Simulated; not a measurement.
1T (CdI2-type) VI2, treated with LC-ωPBE (plane waves, PAW).

Numerical settings: plane-wave cutoff 460 eV, 6×6×4 k mesh (along the axes of the cell as run), Fermi–Dirac smearing 0.01 eV, ferromagnetic order (one V per cell, 3 μB per cell), scalar-relativistic PAW data made under PBE.

Cell (relaxed at this level):

VI$_{2}$ is modelled in the trigonal space group P-3m1 (No. 164), the CdI2 type structure, Pearson symbol hP3. Conventional cell: a = b = 4.0863 Å, c = 7.2418 Å, α = β = 90.00°, γ = 120.00°. V on 1a is surrounded by 6 I at 2.846 Å (octahedral). I on 2d is surrounded by 3 V at 2.846 Å (trigonal pyramidal). (Neighbours: up to the widest gap in distance over summed covalent radii, below 1.35, at either atom; cation-cation and far metal-metal contacts left out.)

**Question.** Estimate the band gap, smallest direct gap on the k points sampled and direct gap at Γ that the calculation returns.

**Answer.** 
band gap: 9.05 eV (on the SCF k mesh)
smallest direct gap on the k points sampled: 9.17 eV
direct gap at Γ: 9.84 eV

Note: the magnetic order was assumed, not searched for or taken from measurement; the cell comes from a level without a dispersion term, which matters for the spacing of layers, chains or molecules; the relaxation could not lower the start's symmetry, so the cell can be a saddle point above a distorted one; the cell has widely spaced layers and the level no dispersion term, so their spacing and the moduli can rest on weak binding.

LC-ωPBE keeps full, unscreened exact exchange at long range, so it greatly overestimates the band gaps of solids; this gap is no guide to the measured one.

Spin–orbit coupling is not included; with these elements it can move the gap by several tenths of an eV or more.

It cost roughly 4 core-hours of CPU time.

The program is a code for electronic structure.
